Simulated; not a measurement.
For WSe2 (P-6m2, No. 187, a single layer with vacuum along c, 3 atoms in the cell; start mp-1023936; a measured phase of this formula has another space group), PBEsol (PAW) gives:

* **lattice parameter a**: 3.270 Å

Task: What does r²SCAN (PAW) give for the same quantity?

Result: 
- lattice constant a: 3.313 Å (goes up by 1.3 %)

Changes are worked out from the printed values.

Unless a cell is named, each level is at its own relaxed cell.

Levels without +SOC leave out spin–orbit coupling, which shifts energies and cells of such heavy elements.

The crystal itself was run without spin with PBEsol, r²SCAN; a magnetic state was not tried in these runs.

Caveats: the relaxation could not lower the start's symmetry, so the cell can be a saddle point above a distorted one (PBEsol, r²SCAN). The program's density-functional and Hartree–Fock values are scalar-relativistic unless marked +SOC, with PAW data made under PBE.

A start named mp-… is a Materials Project structure, which need not be a measured phase.
